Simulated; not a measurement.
The parent structure is a 24-atom supercell of TiB2 (space group P6/mmm, No. 191; a = 3.0174 Å, c = 3.1851 Å) at its relaxed geometry.

Computed with plane-wave PAW DFT at the PBEsol level (unnamed code 420 eV), no SOC.

Base values:

The pressure is 0.0 GPa.

Now apply this change: one Ti atom is replaced by B, atoms relaxed at fixed cell, starting from a slightly rattled geometry.

How does this affect the pressure?

The pressure goes from zero to -1.0 GPa.

How does this affect the largest displacement of a host atom from its site in the perfect cell?

The largest displacement of a host atom from its site in the perfect cell comes out as 0.13 Å. This leaves out the substituted B atom, which moves much further: it goes off the centre of the Ti site and bonds to four B atoms at 1.83 Å.

The cell is small, so the values are those of an ordered compound at a high defect concentration; dilute-limit values will differ. The mesh was chosen for an insulator and is coarse for the gapless case. The final runs are not spin-polarised. The defect cell is not spin-polarised.
